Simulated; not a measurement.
Consider NbN in the rock salt structure (space group Fm-3m, No. 225; a = 4.3801 Å).

The other end (x = 1) is VN in the rock salt structure (space group Fm-3m, No. 225): 8.45 Å³/atom, gap zero.

Level of theory: PBEsol, PAW, 420 eV (scalar-relativistic without spin-orbit coupling).

The change: V replaces 50.0 % of the Nb, ordered in a cell of 8 atoms (starting symmetry Pmmn) and fully relaxed.

Tabulated Pauling electronegativity and covalent radius: Nb 1.60, 1.64 Å; V 1.63, 1.53 Å.

Starting cell:

```xyz
8
Lattice="0.0000 -2.1161 -2.1161 -4.2322 0.0000 0.0000 0.0000 4.2322 -4.2322" Properties=species:S:1:pos:R:3 pbc="T T T"
N      0.0000     0.0000     0.0000
N     -2.1161     2.1161    -4.2322
N      0.0000     2.1161    -2.1161
N     -2.1161     0.0000    -2.1161
V     -2.1161     4.2322    -4.2322
Nb     0.0000     2.1161    -4.2322
Nb    -2.1161     2.1161    -2.1161
V      0.0000     0.0000    -2.1161
```

Question: What happens to the mixing energy?

Answer: The mixing energy is +0.02 eV/atom (to 0.01 eV only: unlike meshes or grids).

Question: Predict the new mean first-shell distances.

Answer: The mean first-shell distances comes out as Nb–N 2.162 Å (end compound 2.190 Å), V–N 2.090 Å (end compound 2.037 Å).

Each cell is one ordered arrangement of few atoms, which overstates ordering effects compared with a random alloy. No phonon test of stability was made. Starting moments died away, wholly or in part, for x(V) = 0.5, 8 atoms, Pmmn and Nb → V; another magnetic solution may exist. The final runs are not spin-polarised.
